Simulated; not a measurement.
## K(Cl,Br): K4BrCl3

A 16-atom cell of K(Cl,Br) started in the rock salt structure, site fractions Cl 0.750, Br 0.250, short-range order -0.11 among the nearest mixed sites of the first mixed sublattice (0 is random, a negative value favours unlike neighbours), space group Cmmm at the end, an ordered arrangement that its symmetry holds.

The numbers are results of PBE (plane waves to 420 eV, PAW), not measurements. No spin–orbit coupling; PBE gaps are too small against experiment. Its k-point mesh 4×4×4, Fermi–Dirac width 0.01 eV.

| Property | Result |
|---|---|
| volume per atom | 33.75 Å³ |
| Cl–K bonds (within 1.22 times the sum of covalent radii) | 3.215 Å on average, from 3.181 to 3.232 (36) |
| Br–K bonds (within 1.22 times the sum of covalent radii) | 3.283 Å on average, from 3.282 to 3.283 (12) |
| PBE gap over the mesh and listed points off it | 4.67 eV |

```xyz
16
Lattice="0.0004 6.4634 6.4630 6.4634 0.0004 6.4630 6.4638 6.4638 0.0000" Properties=species:S:1:pos:R:3 pbc="T T T"
K     -0.0508    -0.0508     0.0000
K      3.2828     3.2828     0.0000
K      3.2317     0.0002     3.2816
K      6.4636     3.2321     3.1814
K      0.0002     3.2317     3.2816
K      3.2321     6.4636     3.1814
K      3.1811     3.1811     6.4630
K      6.5147     6.5147     6.4630
Cl     3.2319     3.2319     3.2315
Cl     6.4638     6.4638     3.2315
Br     6.4636     3.2321     6.4630
Cl     9.6956     6.4640     6.4630
Br     3.2321     6.4636     6.4630
Cl     6.4640     9.6956     6.4630
Cl     6.4638     6.4638     9.6945
Cl     9.6957     9.6957     9.6945
```
